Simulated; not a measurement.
**How far PBE and PBEsol part for YN, uniaxial strain ε_yy = −5.35 %**

The parent structure is YN in the rock salt structure (space group Fm-3m, No. 225; a = 4.906 Å). Axes: x, y, z lie along the cube axes.

(Cell as relaxed with PBE.)

Levels (PAW): PBE (420 eV, spin-orbit coupling left out); PBEsol (420 eV, no SOC).

Each level relaxes its own structure.

```json
[
 {"base": "volume per atom", "PBE": "14.76 Å³", "PBEsol": "14.31 Å³"},
 {"base": "lattice parameter a", "PBE": "4.906 Å", "PBEsol": "4.856 Å"},
 {"base": "band gap", "PBE": "0.21 eV", "PBEsol": "0.08 eV"}
]
```

Modification: uniaxial strain ε_yy = −5.35 %, all other strain components held at zero, atoms relaxed at fixed cell.

| quantity | PBE | PBEsol |
|---|---|---|
| pressure (mean of the normal stresses, compression positive) | 11.1 GPa | ? |
| energy relative to the base (free energy F) | +52 meV/atom | ? |
| shortest interatomic distance | 2.322 Å | ? |
| band gap | zero | ? |

Task: What does PBEsol give?

Result: 
- pressure (mean of the normal stresses, compression positive), PBEsol: 11.9 GPa
- energy relative to the base (free energy F), PBEsol: +55 meV/atom
- shortest interatomic distance, PBEsol: 2.298 Å
- band gap, PBEsol: zero

PBE's pressure lies 0.8 GPa below PBEsol's; PBE's energy relative to the base lies 3.6 meV/atom below PBEsol's; PBE's shortest interatomic distance lies 0.024 Å above PBEsol's (1.0 %); the two agree on the band gap. Neither level is exact; PBEsol is the comparison here, not a measurement.

A case with no gap was solved on a k-mesh chosen for an insulator, which is coarse for it. No phonon test of stability was made. The base started in P3_121 and relaxed to Fm-3m at this level. All final runs are without spin polarisation. The zero or small gap of YN can change with the level of theory.
